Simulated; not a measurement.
**Pressure series in CsSnI3**

Consider CsSnI$_{3}$ in the cubic perovskite structure (space group Pm-3m, No. 221).

```cif
data_CsI3Sn
_chemical_formula_sum 'Cs1 Sn1 I3'
_space_group_name_H-M_alt 'P 1'
_space_group_IT_number 1
_cell_length_a 6.22511
_cell_length_b 6.22511
_cell_length_c 6.22511
_cell_angle_alpha 90.000
_cell_angle_beta 90.000
_cell_angle_gamma 90.000
loop_
_space_group_symop_operation_xyz
  'x, y, z'
loop_
_atom_site_label
_atom_site_type_symbol
_atom_site_fract_x
_atom_site_fract_y
_atom_site_fract_z
_atom_site_occupancy
Cs1 Cs 0.00000 0.00000 0.00000 1
Sn1 Sn 0.50000 0.50000 0.50000 1
I1 I 0.00000 0.50000 0.50000 1
I2 I 0.50000 0.50000 0.00000 1
I3 I 0.50000 0.00000 0.50000 1
```

Cell and atoms are relaxed at each pressure.

The values are results of plane-wave PAW DFT at the r2SCAN level (unnamed code 500 eV), no spin-orbit coupling, earlier PAW set, not measurements.

Notes on the quantities. enthalpy: H = E + PV relative to the base's energy.

```json
[
 {"case": "base", "shortest interatomic distance": "3.113 Å", "band gap": "0.46 eV", "enthalpy": "–", "density": "4.35 g/cm³"},
 {"case": "pressure −2 GPa", "shortest interatomic distance": "3.294 Å", "band gap": "1.14 eV", "enthalpy": "-0.65 eV/atom", "density": "3.67 g/cm³"},
 {"case": "pressure −1 GPa", "shortest interatomic distance": "3.182 Å", "band gap": "0.76 eV", "enthalpy": "-0.31 eV/atom", "density": "4.07 g/cm³"},
 {"case": "pressure 0.3 GPa", "shortest interatomic distance": "3.095 Å", "band gap": "0.38 eV", "enthalpy": "+0.09 eV/atom", "density": "4.43 g/cm³"},
 {"case": "pressure 0.7 GPa", "shortest interatomic distance": "___", "band gap": "___", "enthalpy": "+0.21 eV/atom", "density": "___"},
 {"case": "pressure 1.5 GPa", "shortest interatomic distance": "3.037 Å", "band gap": "0.09 eV", "enthalpy": "+0.43 eV/atom", "density": "4.69 g/cm³"},
 {"case": "pressure 3 GPa", "shortest interatomic distance": "2.982 Å", "band gap": "zero", "enthalpy": "+0.84 eV/atom", "density": "4.95 g/cm³"},
 {"case": "pressure 5 GPa", "shortest interatomic distance": "2.925 Å", "band gap": "zero", "enthalpy": "+1.36 eV/atom", "density": "5.25 g/cm³"},
 {"case": "pressure 7.5 GPa", "shortest interatomic distance": "2.869 Å", "band gap": "zero", "enthalpy": "+1.96 eV/atom", "density": "5.56 g/cm³"},
 {"case": "pressure 10 GPa", "shortest interatomic distance": "2.824 Å", "band gap": "zero", "enthalpy": "+2.54 eV/atom", "density": "5.83 g/cm³"}
]
```

Q: Complete the table.

A: 
- pressure 0.7 GPa, shortest interatomic distance: 3.074 Å
- pressure 0.7 GPa, band gap: 0.28 eV
- pressure 0.7 GPa, density: 4.52 g/cm³

A case with no gap was solved on a k-mesh chosen for an insulator, which is coarse for it. With I present, leaving out spin-orbit coupling can change the band edges. Load acts through the strain it causes; cell and atoms are relaxed under it. Stability against distortions was not tested. No other phases were tried under pressure. All final runs are without spin polarisation. Many cubic perovskites are stable only at high temperature; tilts and polar distortions were not tested. A zero or small gap of CsSnI3 under pressure 0.7 GPa, CsSnI3 under pressure 1.5 GPa, CsSnI3 under pressure 3 GPa and CsSnI3 under pressure 5 GPa can be the functional's error rather than a property of the material.
